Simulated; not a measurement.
**Effect of Se → Ge on InSe**

Consider InSe in the beta-GaS type structure (space group P6_3/mmc, No. 194; a = 4.032 Å, c = 16.763 Å; layered, stacked along the Cartesian z axis).

The change: Ge takes the place of Se on all its sites; the structure is relaxed again.

Level of theory: PBE-D3(BJ), PAW, cutoff 420 eV, without spin-orbit coupling, earlier PAW set. Settings: 14×14×3 k-points, 0.05 eV Fermi–Dirac smearing, for the changed cell.

```json
{
 "volume_per_atom": "25.94 Å³ (base 29.50 Å³)",
 "lattice_parameter_a": "3.787 Å (base 4.032 Å)",
 "c/a ratio": "4.411 (base 4.157)",
 "space_group": "P6_3/mmc (No. 194) (base P6_3/mmc (No. 194))",
 "shortest_interatomic_distance": "2.528 Å, Ge–Ge (base 2.660 Å, In–Se)",
 "band_gap": "zero (base 0.37 eV)"
}
```

The space group stays, but the bonding changes: each Ge has three Ge neighbours at 2.528 Å, which join the former layers across the gap between them, while the In–Ge distance is 2.991 Å. Whether these cells are dynamically stable was not tested. As relaxed here, InGe is a hypothetical phase, not in the database extracts checked. All final runs are without spin polarisation. The program warned that a D3 coordination switch lies within reach, so dispersion energies are less smooth here.
